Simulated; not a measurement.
**Ti, response to strain**

Start from Ti (space group P6/mmm, No. 191; a = 4.581 Å, c = 2.832 Å; a cell from a computed database, its experimental status unchecked; relaxed with 0.1 eV smearing). Axes: x lies along a and z along c of the hexagonal cell.

Strains are applied to the cell and any free atomic positions relax; under biaxial strain the out-of-plane vector relaxes too.

Level of theory: PBE, spin-orbit coupling left out, earlier PAW set.

Notes on the quantities. pressure: mean of the normal stresses, compression positive.

```tsv
variant	pressure	shortest interatomic distance	space group
base	0.0 GPa	2.645 Å	P6/mmm (No. 191)
biaxial strain −0.94 %, plane normal [001], relaxed out of plane	1.6 GPa	2.620 Å	P6/mmm (No. 191)
biaxial strain +3.32 %, plane normal [001], relaxed out of plane	-4.9 GPa	2.733 Å	P6/mmm (No. 191)
biaxial strain +3.52 %, plane normal [001], relaxed out of plane	-5.2 GPa	2.738 Å	P6/mmm (No. 191)
biaxial strain +4.21 %, plane normal [001], relaxed out of plane	___	___	P6/mmm (No. 191)
isotropic strain +1.14 %	-3.6 GPa	2.675 Å	P6/mmm (No. 191)
uniaxial strain ε_yy = +1.30 %	-1.4 GPa	2.653 Å	Cmmm (No. 65)
uniaxial strain ε_zz = +1.05 %	-1.2 GPa	2.645 Å	P6/mmm (No. 191)
tensor shear ε_xz = +1.04 %	0.0 GPa	2.645 Å	C2/m (No. 12)
tensor shear ε_xy = +1.75 %	0.1 GPa	2.604 Å	P2/m (No. 10)
```

Q: Complete the table.

A: 
- biaxial strain +4.21 %, plane normal [001], relaxed out of plane, pressure: -5.9 GPa
- biaxial strain +4.21 %, plane normal [001], relaxed out of plane, shortest interatomic distance: 2.756 Å

Stability against distortions was not tested. The final runs are not spin-polarised. This is not the structure that Ti has at room temperature and ambient pressure.
